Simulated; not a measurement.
Structures of equal composition on the (111) surface of silicon (Si plane on top): (√3x√3)R30° Pb adatom at H3; (√3x√3)R30° Pb adatom at T4. The slabs share one bottom face, and each structure is named by its start. These are constructed structures in small cells; real faces may alloy, dewet or reconstruct in larger ones, and not all known structures of the face are among them. Slabs of about 13 Å, Fermi-Dirac smearing of 0.025 eV. Bottom of the slabs: H caps. Relaxed from the named starts with such symmetry as they have, on meshes of like density; energies extrapolated to zero smearing; spin only where a row says so; no spin-orbit coupling, no U. Brackets mark spin-polarised runs, whose order is one that fits the cell. Where a second, spin-polarised start was run, the lower counts.

Method: PBE (plane waves to 420 eV, PAW).

### Question
Rank these by energy per 1x1 cell (lowest first), as PBE gives it.

### Answer
(√3x√3)R30° Pb adatom at T4 (0.000 eV [spin start, no net moment], no gap on the mesh), (√3x√3)R30° Pb adatom at H3 (0.113 eV [spin start, no net moment], no gap on the mesh)
